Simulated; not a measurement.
(CdS)11/(CdSe)1 wurtzite (0001) superlattice on CdS

A (0001) superlattice of 11 layers of CdS and 1 of CdSe (both in the wurtzite type), in-plane lattice that of CdS; the cell holds Cd12S11Se1.

Method: PBE (plane waves to 420 eV, PAW). No spin–orbit coupling; PBE gaps are too small against experiment. Its k-point mesh 9×9×1, Fermi–Dirac width 0.01 eV.

- period: 41.26 Å
- in-plane lattice vector: 4.196 Å
- strain of bulk CdSe held on this lattice, in plane and along the normal: -4.26 %, then +3.60 %
- PBE gap of the superlattice over the mesh and listed points off it: 0.74 eV

```
CELL_PARAMETERS angstrom
      4.19629     0.00000     0.00000
     -2.09815     3.63410     0.00000
      0.00000     0.00000    41.26360
ATOMIC_POSITIONS crystal
  Cd 0.33333 0.66667 0.00050
  S  0.33333 0.66667 0.06263
  Cd 0.66667 0.33333 0.08311
  S  0.66667 0.33333 0.14541
  Cd 0.33333 0.66667 0.16587
  S  0.33333 0.66667 0.22817
  Cd 0.66667 0.33333 0.24863
  S  0.66667 0.33333 0.31092
  Cd 0.33333 0.66667 0.33138
  S  0.33333 0.66667 0.39367
  Cd 0.66667 0.33333 0.41412
  S  0.66667 0.33333 0.47642
  Cd 0.33333 0.66667 0.49687
  S  0.33333 0.66667 0.55916
  Cd 0.66667 0.33333 0.57961
  S  0.66667 0.33333 0.64190
  Cd 0.33333 0.66667 0.66235
  S  0.33333 0.66667 0.72465
  Cd 0.66667 0.33333 0.74510
  S  0.66667 0.33333 0.80739
  Cd 0.33333 0.66667 0.82786
  S  0.33333 0.66667 0.89017
  Cd 0.66667 0.33333 0.91062
  Se 0.66667 0.33333 0.97557
```
